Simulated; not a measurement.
Start from NaCl in the anti-NiAs type structure (Cl on the Ni sites, Na on the As sites; space group P6_3/mmc, No. 194; a = 3.857 Å, c = 6.986 Å; a cell from a computed database, its experimental status unchecked).

Calculations: unnamed code, PBEsol, PAW, cutoff 420 eV, without spin-orbit coupling.

One change was made to it. Results:

| quantity | base | after |
|---|---|---|
| gap character | indirect, K → Γ | indirect, K → Γ |
| lattice parameter a | 385.7 pm | 377.7 pm |
| band gap | 4.38 eV | 4.58 eV |

Problem. What was done to the base?
(A) pressure 3 GPa
(B) pressure 0.3 GPa
(C) pressure 1.5 GPa
(D) pressure 5 GPa
(E) pressure 7.5 GPa

Solution. C, pressure 1.5 GPa. For comparison, the band gap in the other runs: pressure 5 GPa gives 4.96 eV; pressure 0.3 GPa gives 4.43 eV; pressure 7.5 GPa gives 5.16 eV; pressure 3 GPa gives 4.75 eV.

Load acts through the strain it causes; cell and atoms are relaxed under it. Whether these cells are dynamically stable was not tested. Competing high-pressure phases were not computed. The base started in P-62m and relaxed to P6_3/mmc at this level. This is not the structure that NaCl has at room temperature and ambient pressure.
